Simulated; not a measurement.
We look at the energy of configuration A over configuration B. The value is E(A) − E(B).

Cell A: a periodic stack of composition GaNi16Si95, 3.07 g/cm³, strained in plane, with a, b and their angle held at those of Si (diamond, Fd-3m); spin state with PBE: no moments, k-point mesh 6×6×1.
```yaml
crystal:
  lattice:
    - [7.73573, 0.00000, 0.00022]
    - [-3.86787, 6.69934, -0.00022]
    - [1.93503, -1.11719, 38.41579]
  atoms:
    - { symbol: Si, position: [0.33644, 0.16356, 0.98131] }
    - { symbol: Ni, position: [0.99945, 0.00042, 0.00277] }
    - { symbol: Si, position: [0.16358, 0.33642, 0.01824] }
    - { symbol: Si, position: [0.48968, 0.01032, 0.06182] }
    - { symbol: Ni, position: [0.15305, 0.34695, 0.08163] }
    - { symbol: Si, position: [0.31658, 0.18342, 0.10097] }
    - { symbol: Si, position: [0.14286, 0.35714, 0.14293] }
    - { symbol: Ni, position: [0.30642, 0.19358, 0.16221] }
    - { symbol: Si, position: [0.46965, 0.03035, 0.18218] }
    - { symbol: Si, position: [0.29613, 0.20387, 0.22559] }
    - { symbol: Ni, position: [0.45984, 0.04016, 0.24123] }
    - { symbol: Si, position: [0.12309, 0.37691, 0.26165] }
    - { symbol: Ga, position: [0.11257, 0.38743, 0.32509] }
    - { symbol: Si, position: [0.27791, 0.22209, 0.34459] }
    - { symbol: Si, position: [0.26677, 0.23323, 0.40622] }
    - { symbol: Si, position: [0.42878, 0.07122, 0.42764] }
    - { symbol: Si, position: [0.41852, 0.08148, 0.48907] }
    - { symbol: Si, position: [0.08188, 0.41812, 0.50894] }
    - { symbol: Si, position: [0.07158, 0.42842, 0.57063] }
    - { symbol: Si, position: [0.23478, 0.26522, 0.59123] }
    - { symbol: Si, position: [0.22449, 0.27551, 0.65291] }
    - { symbol: Si, position: [0.38775, 0.11225, 0.67345] }
    - { symbol: Si, position: [0.37746, 0.12254, 0.73513] }
    - { symbol: Si, position: [0.04067, 0.45933, 0.75571] }
    - { symbol: Si, position: [0.03037, 0.46963, 0.81738] }
    - { symbol: Si, position: [0.19365, 0.30635, 0.83785] }
    - { symbol: Si, position: [0.18333, 0.31667, 0.89959] }
    - { symbol: Si, position: [0.34652, 0.15348, 0.91992] }
    - { symbol: Si, position: [0.33645, 0.66365, 0.98130] }
    - { symbol: Ni, position: [0.99946, 0.50054, 0.00276] }
    - { symbol: Si, position: [0.16373, 0.83650, 0.01827] }
    - { symbol: Si, position: [0.48972, 0.51035, 0.06186] }
    - { symbol: Ni, position: [0.15307, 0.84696, 0.08160] }
    - { symbol: Si, position: [0.31658, 0.68371, 0.10098] }
    - { symbol: Si, position: [0.14307, 0.85722, 0.14284] }
    - { symbol: Ni, position: [0.30642, 0.69391, 0.16222] }
    - { symbol: Si, position: [0.47008, 0.53052, 0.18197] }
    - { symbol: Si, position: [0.29613, 0.70493, 0.22559] }
    - { symbol: Ni, position: [0.46051, 0.54045, 0.24104] }
    - { symbol: Si, position: [0.12295, 0.87717, 0.26299] }
    - { symbol: Si, position: [0.11419, 0.88814, 0.32467] }
    - { symbol: Si, position: [0.27790, 0.72787, 0.34459] }
    - { symbol: Si, position: [0.26677, 0.73648, 0.40622] }
    - { symbol: Si, position: [0.42844, 0.57079, 0.42658] }
    - { symbol: Si, position: [0.41859, 0.58132, 0.48833] }
    - { symbol: Si, position: [0.08118, 0.91783, 0.50912] }
    - { symbol: Si, position: [0.07112, 0.92824, 0.57077] }
    - { symbol: Si, position: [0.23478, 0.76514, 0.59123] }
    - { symbol: Si, position: [0.22450, 0.77546, 0.65291] }
    - { symbol: Si, position: [0.38762, 0.61221, 0.67350] }
    - { symbol: Si, position: [0.37737, 0.62253, 0.73517] }
    - { symbol: Si, position: [0.04070, 0.95929, 0.75566] }
    - { symbol: Si, position: [0.03040, 0.96959, 0.81735] }
    - { symbol: Si, position: [0.19358, 0.80636, 0.83789] }
    - { symbol: Si, position: [0.18333, 0.81671, 0.89967] }
    - { symbol: Si, position: [0.34653, 0.65325, 0.91991] }
    - { symbol: Si, position: [0.83635, 0.16355, 0.98130] }
    - { symbol: Ni, position: [0.49949, 0.00051, 0.00278] }
    - { symbol: Si, position: [0.66350, 0.33627, 0.01827] }
    - { symbol: Si, position: [0.98965, 0.01028, 0.06186] }
    - { symbol: Ni, position: [0.65304, 0.34693, 0.08160] }
    - { symbol: Si, position: [0.81629, 0.18342, 0.10098] }
    - { symbol: Si, position: [0.64278, 0.35693, 0.14284] }
    - { symbol: Ni, position: [0.80609, 0.19358, 0.16222] }
    - { symbol: Si, position: [0.96948, 0.02992, 0.18197] }
    - { symbol: Si, position: [0.79507, 0.20387, 0.22559] }
    - { symbol: Ni, position: [0.95955, 0.03949, 0.24104] }
    - { symbol: Si, position: [0.62283, 0.37705, 0.26299] }
    - { symbol: Si, position: [0.61186, 0.38581, 0.32467] }
    - { symbol: Si, position: [0.77213, 0.22210, 0.34459] }
    - { symbol: Si, position: [0.76352, 0.23323, 0.40622] }
    - { symbol: Si, position: [0.92921, 0.07156, 0.42658] }
    - { symbol: Si, position: [0.91868, 0.08141, 0.48833] }
    - { symbol: Si, position: [0.58217, 0.41882, 0.50912] }
    - { symbol: Si, position: [0.57176, 0.42888, 0.57077] }
    - { symbol: Si, position: [0.73486, 0.26522, 0.59123] }
    - { symbol: Si, position: [0.72454, 0.27550, 0.65291] }
    - { symbol: Si, position: [0.88779, 0.11238, 0.67350] }
    - { symbol: Si, position: [0.87747, 0.12263, 0.73517] }
    - { symbol: Si, position: [0.54071, 0.45930, 0.75566] }
    - { symbol: Si, position: [0.53041, 0.46960, 0.81735] }
    - { symbol: Si, position: [0.69364, 0.30642, 0.83789] }
    - { symbol: Si, position: [0.68329, 0.31667, 0.89967] }
    - { symbol: Si, position: [0.84675, 0.15347, 0.91991] }
    - { symbol: Si, position: [0.83639, 0.66361, 0.98139] }
    - { symbol: Ni, position: [0.49958, 0.50055, 0.00277] }
    - { symbol: Si, position: [0.66350, 0.83650, 0.01827] }
    - { symbol: Si, position: [0.98966, 0.51034, 0.06186] }
    - { symbol: Ni, position: [0.65304, 0.84696, 0.08160] }
    - { symbol: Si, position: [0.81650, 0.68350, 0.10085] }
    - { symbol: Si, position: [0.64278, 0.85722, 0.14284] }
    - { symbol: Ni, position: [0.80635, 0.69365, 0.16199] }
    - { symbol: Si, position: [0.96948, 0.53052, 0.18197] }
    - { symbol: Si, position: [0.79576, 0.70424, 0.22568] }
    - { symbol: Ni, position: [0.95954, 0.54046, 0.24104] }
    - { symbol: Si, position: [0.62283, 0.87717, 0.26299] }
    - { symbol: Si, position: [0.61186, 0.88814, 0.32467] }
    - { symbol: Si, position: [0.77599, 0.72401, 0.34451] }
    - { symbol: Si, position: [0.76567, 0.73433, 0.40629] }
    - { symbol: Si, position: [0.92921, 0.57079, 0.42658] }
    - { symbol: Si, position: [0.91867, 0.58133, 0.48834] }
    - { symbol: Si, position: [0.58218, 0.91782, 0.50911] }
    - { symbol: Si, position: [0.57176, 0.92824, 0.57077] }
    - { symbol: Si, position: [0.73476, 0.76524, 0.59144] }
    - { symbol: Si, position: [0.72448, 0.77552, 0.65306] }
    - { symbol: Si, position: [0.88780, 0.61220, 0.67349] }
    - { symbol: Si, position: [0.87749, 0.62251, 0.73515] }
    - { symbol: Si, position: [0.54068, 0.95932, 0.75569] }
    - { symbol: Si, position: [0.53038, 0.96962, 0.81738] }
    - { symbol: Si, position: [0.69366, 0.80634, 0.83788] }
    - { symbol: Si, position: [0.68331, 0.81669, 0.89965] }
    - { symbol: Si, position: [0.84659, 0.65341, 0.91996] }
```

Cell B: a periodic stack of composition GaNi16Si95, 3.06 g/cm³, strained in plane, with a, b and their angle held at those of Si (diamond, Fd-3m); spin state with PBE: no moments, k-point mesh 6×6×1.
```yaml
crystal:
  lattice:
    - [7.73573, 0.00000, 0.00024]
    - [-3.86787, 6.69934, -0.00024]
    - [1.93515, -1.11726, 38.46762]
  atoms:
    - { symbol: Si, position: [0.33636, 0.16364, 0.98140] }
    - { symbol: Ni, position: [0.99948, 0.00060, 0.00303] }
    - { symbol: Si, position: [0.16353, 0.33647, 0.01848] }
    - { symbol: Si, position: [0.48966, 0.01034, 0.06199] }
    - { symbol: Ni, position: [0.15300, 0.34700, 0.08186] }
    - { symbol: Si, position: [0.31648, 0.18352, 0.10105] }
    - { symbol: Si, position: [0.14286, 0.35714, 0.14299] }
    - { symbol: Ni, position: [0.30633, 0.19367, 0.16217] }
    - { symbol: Si, position: [0.46965, 0.03035, 0.18202] }
    - { symbol: Si, position: [0.29579, 0.20421, 0.22557] }
    - { symbol: Ni, position: [0.45984, 0.04016, 0.24100] }
    - { symbol: Si, position: [0.12298, 0.37702, 0.26266] }
    - { symbol: Si, position: [0.11283, 0.38717, 0.32406] }
    - { symbol: Si, position: [0.27602, 0.22398, 0.34442] }
    - { symbol: Si, position: [0.26570, 0.23430, 0.40619] }
    - { symbol: Si, position: [0.42904, 0.07096, 0.42668] }
    - { symbol: Si, position: [0.41854, 0.08146, 0.48839] }
    - { symbol: Si, position: [0.08062, 0.41938, 0.50869] }
    - { symbol: Si, position: [0.07027, 0.42973, 0.57000] }
    - { symbol: Ga, position: [0.23470, 0.26530, 0.59189] }
    - { symbol: Si, position: [0.22429, 0.27571, 0.65413] }
    - { symbol: Si, position: [0.38767, 0.11233, 0.67404] }
    - { symbol: Si, position: [0.37834, 0.12166, 0.73559] }
    - { symbol: Si, position: [0.04064, 0.45936, 0.75579] }
    - { symbol: Si, position: [0.03025, 0.46975, 0.81748] }
    - { symbol: Si, position: [0.19361, 0.30639, 0.83793] }
    - { symbol: Si, position: [0.18329, 0.31671, 0.89969] }
    - { symbol: Si, position: [0.34651, 0.15349, 0.92002] }
    - { symbol: Si, position: [0.33635, 0.66352, 0.98140] }
    - { symbol: Ni, position: [0.99948, 0.50052, 0.00303] }
    - { symbol: Si, position: [0.16362, 0.83648, 0.01846] }
    - { symbol: Si, position: [0.48962, 0.51033, 0.06202] }
    - { symbol: Ni, position: [0.15303, 0.84698, 0.08184] }
    - { symbol: Si, position: [0.31645, 0.68352, 0.10106] }
    - { symbol: Si, position: [0.14287, 0.85713, 0.14298] }
    - { symbol: Ni, position: [0.30629, 0.69367, 0.16220] }
    - { symbol: Si, position: [0.46965, 0.53027, 0.18202] }
    - { symbol: Si, position: [0.29565, 0.70416, 0.22559] }
    - { symbol: Ni, position: [0.45983, 0.54005, 0.24100] }
    - { symbol: Si, position: [0.12298, 0.87719, 0.26267] }
    - { symbol: Si, position: [0.11283, 0.88740, 0.32406] }
    - { symbol: Si, position: [0.27654, 0.72417, 0.34415] }
    - { symbol: Si, position: [0.26654, 0.73463, 0.40585] }
    - { symbol: Si, position: [0.42904, 0.57124, 0.42668] }
    - { symbol: Si, position: [0.41855, 0.58117, 0.48839] }
    - { symbol: Si, position: [0.08062, 0.91548, 0.50869] }
    - { symbol: Si, position: [0.07027, 0.92550, 0.57000] }
    - { symbol: Si, position: [0.23298, 0.76423, 0.59101] }
    - { symbol: Si, position: [0.22494, 0.77571, 0.65286] }
    - { symbol: Si, position: [0.38767, 0.61242, 0.67404] }
    - { symbol: Si, position: [0.37834, 0.62457, 0.73559] }
    - { symbol: Si, position: [0.04065, 0.95930, 0.75579] }
    - { symbol: Si, position: [0.03025, 0.96943, 0.81748] }
    - { symbol: Si, position: [0.19307, 0.80618, 0.83818] }
    - { symbol: Si, position: [0.18294, 0.81658, 0.89988] }
    - { symbol: Si, position: [0.34651, 0.65332, 0.92002] }
    - { symbol: Si, position: [0.83648, 0.16365, 0.98140] }
    - { symbol: Ni, position: [0.49946, 0.00054, 0.00298] }
    - { symbol: Si, position: [0.66352, 0.33638, 0.01846] }
    - { symbol: Si, position: [0.98967, 0.01038, 0.06202] }
    - { symbol: Ni, position: [0.65302, 0.34697, 0.08184] }
    - { symbol: Si, position: [0.81648, 0.18355, 0.10106] }
    - { symbol: Si, position: [0.64287, 0.35713, 0.14298] }
    - { symbol: Ni, position: [0.80633, 0.19371, 0.16220] }
    - { symbol: Si, position: [0.96973, 0.03035, 0.18202] }
    - { symbol: Si, position: [0.79584, 0.20435, 0.22559] }
    - { symbol: Ni, position: [0.95995, 0.04017, 0.24100] }
    - { symbol: Si, position: [0.62281, 0.37702, 0.26267] }
    - { symbol: Si, position: [0.61260, 0.38717, 0.32406] }
    - { symbol: Si, position: [0.77583, 0.22346, 0.34415] }
    - { symbol: Si, position: [0.76537, 0.23346, 0.40585] }
    - { symbol: Si, position: [0.92876, 0.07096, 0.42668] }
    - { symbol: Si, position: [0.91883, 0.08145, 0.48839] }
    - { symbol: Si, position: [0.58452, 0.41938, 0.50869] }
    - { symbol: Si, position: [0.57450, 0.42973, 0.57000] }
    - { symbol: Si, position: [0.73577, 0.26702, 0.59101] }
    - { symbol: Si, position: [0.72429, 0.27506, 0.65286] }
    - { symbol: Si, position: [0.88758, 0.11233, 0.67404] }
    - { symbol: Si, position: [0.87543, 0.12166, 0.73559] }
    - { symbol: Si, position: [0.54070, 0.45935, 0.75579] }
    - { symbol: Si, position: [0.53057, 0.46975, 0.81748] }
    - { symbol: Si, position: [0.69382, 0.30693, 0.83818] }
    - { symbol: Si, position: [0.68342, 0.31706, 0.89988] }
    - { symbol: Si, position: [0.84668, 0.15349, 0.92002] }
    - { symbol: Si, position: [0.83638, 0.66362, 0.98152] }
    - { symbol: Ni, position: [0.49940, 0.50052, 0.00303] }
    - { symbol: Si, position: [0.66350, 0.83650, 0.01847] }
    - { symbol: Si, position: [0.98967, 0.51033, 0.06202] }
    - { symbol: Ni, position: [0.65300, 0.84700, 0.08185] }
    - { symbol: Si, position: [0.81648, 0.68352, 0.10106] }
    - { symbol: Si, position: [0.64285, 0.85715, 0.14299] }
    - { symbol: Ni, position: [0.80634, 0.69366, 0.16220] }
    - { symbol: Si, position: [0.96967, 0.53033, 0.18207] }
    - { symbol: Si, position: [0.79585, 0.70415, 0.22559] }
    - { symbol: Ni, position: [0.95986, 0.54014, 0.24107] }
    - { symbol: Si, position: [0.62295, 0.87705, 0.26248] }
    - { symbol: Si, position: [0.61280, 0.88720, 0.32379] }
    - { symbol: Si, position: [0.77583, 0.72417, 0.34415] }
    - { symbol: Si, position: [0.76537, 0.73463, 0.40585] }
    - { symbol: Si, position: [0.92911, 0.57089, 0.42574] }
    - { symbol: Si, position: [0.91887, 0.58113, 0.48704] }
    - { symbol: Si, position: [0.58187, 0.91813, 0.50901] }
    - { symbol: Si, position: [0.57156, 0.92844, 0.57071] }
    - { symbol: Si, position: [0.73577, 0.76423, 0.59101] }
    - { symbol: Si, position: [0.72430, 0.77570, 0.65286] }
    - { symbol: Si, position: [0.88775, 0.61225, 0.67339] }
    - { symbol: Si, position: [0.87744, 0.62256, 0.73512] }
    - { symbol: Si, position: [0.54051, 0.95949, 0.75671] }
    - { symbol: Si, position: [0.53025, 0.96975, 0.81813] }
    - { symbol: Si, position: [0.69382, 0.80618, 0.83818] }
    - { symbol: Si, position: [0.68342, 0.81658, 0.89988] }
    - { symbol: Si, position: [0.84653, 0.65347, 0.92020] }
```

Computed with an electronic-structure code (plane waves, PAW), the program's default PAW set, cutoff 420 eV, 500 eV for r2SCAN. The structures are at rest with PBE, within the held lattices; other levels are single points on them. Neutral cells; Fermi-Dirac smearing of at most 0.10 eV in the solids, energies taken to zero width. The lattices are those relaxed with PBE or held as stated, so at other levels the solids can be strained, which adds to the spread. Larger cells are relaxed from a start prepared with the learned potential CHGNet, on a coarser mesh till forces fall under 0.03 eV/Å, which some starts already meet. A dispersion term (D3(BJ), or D4 for r2SCAN) was computed beside these levels and is taken off wherever the name lacks it. The PAW files were made for PBE and serve at the other functionals too. Space groups of crystals are read within 0.01 Å. Static lattices, no vibrational contributions. The structures are the rest points that the relaxations reached, not proven lowest. No correction for cell size. Cell A has symmetry Cm within 0.02 Å and got no random move, so less symmetric positions, which may lie lower, weren't tried. Cell B has symmetry Cm within 0.02 Å and got no random move, so less symmetric positions, which may lie lower, weren't tried.

Question: What is the computed value (r2SCAN)?

Answer: -0.24 eV for A less B, so A lies lower.

Question: What do the other levels give, and how wide is the spread?

Answer: 
```csv
Functional,value (eV),less r2SCAN
PBE,-0.19,0.05
```

The levels shown span only 0.05 eV, too little to tell them apart.

The program is a first-principles code.
